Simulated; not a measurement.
**Ga2O3: element substitutions**

The parent structure is Ga2O3 in the corundum structure (space group R-3c, No. 167; a = 4.9846 Å, c = 13.4416 Å (hexagonal axes)).

Each row replaces one element on all its sites; cell and atoms are relaxed.

Calculations: r2SCAN/PAW, no SOC.

```tsv
case	shortest interatomic distance	space group	density
base	1.925 Å	R-3c (No. 167)	6.46 g/cm³
O → C	2.027 Å	R-3c (No. 167)	5.21 g/cm³
O → F	1.987 Å	R-3m (No. 166)	4.54 g/cm³
Ga → Ag	2.132 Å	R-3c (No. 167)	7.08 g/cm³
```

Stability against distortions was not tested. As relaxed here, Ga2C3, Ga2F3 and Ag2O3 are hypothetical phases, not in the database extracts checked. No Hubbard U is applied, and correlation can decide whether such a compound is a metal. The final runs are not spin-polarised. An odd electron count without spin: Ga2F3. Ga2F3 left the corundum structure on relaxing: each Ga ends with three F neighbours and each F with two Ga. Ga2C3 kept its space group, but its cell changed shape markedly.
